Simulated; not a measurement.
Base system: InN in the zinc blende structure (space group F-43m, No. 216; a = 4.9866 Å).

The other end (x = 1) is GaN in the zinc blende structure (space group F-43m, No. 216): 11.38 Å³/atom, gap 1.70 eV; this end may not be an ambient phase.

Method: PBEsol/PAW, scalar-relativistic without spin-orbit coupling.

Perturbation: a fraction x = 0.25 of the In sites is given to Ga, ordered in a cell of 8 atoms (starting symmetry Amm2) and fully relaxed.

Starting cell:

```xyz
8
Lattice="0.0000 -2.4367 -2.4367 -4.8735 2.4367 -2.4367 4.8735 2.4367 -2.4367" Properties=species:S:1:pos:R:3 pbc="T T T"
N     -1.2184     1.2184    -3.6551
N      1.2184     3.6551    -3.6551
N      1.2184     1.2184    -1.2184
N      3.6551     1.2184    -3.6551
In     0.0000     0.0000     0.0000
Ga     2.4367     0.0000    -2.4367
In     2.4367     2.4367    -4.8735
In     0.0000     2.4367    -2.4367
```

Problem. Predict the new mixing energy, mean first-shell distances and deviation of the volume from the linear.

Solution. The mixing energy comes out as +0.05 eV/atom (to 0.01 eV only: unlike meshes or grids); the mean first-shell distances comes out as In–N 2.145 Å (end compound 2.159 Å), Ga–N 2.004 Å (end compound 1.948 Å); the deviation of the volume from the linear (Vegard-type) interpolation comes out as -0.4 %.

These are small ordered cells, not random alloys; other orderings at the same x differ. Stability against distortions was not tested. All final runs are without spin polarisation. This is not the structure that InN has at room temperature and ambient pressure. This is not the structure that GaN has at room temperature and ambient pressure. A zero or small gap of In3GaN4 and InN can be the functional's error rather than a property of the material.
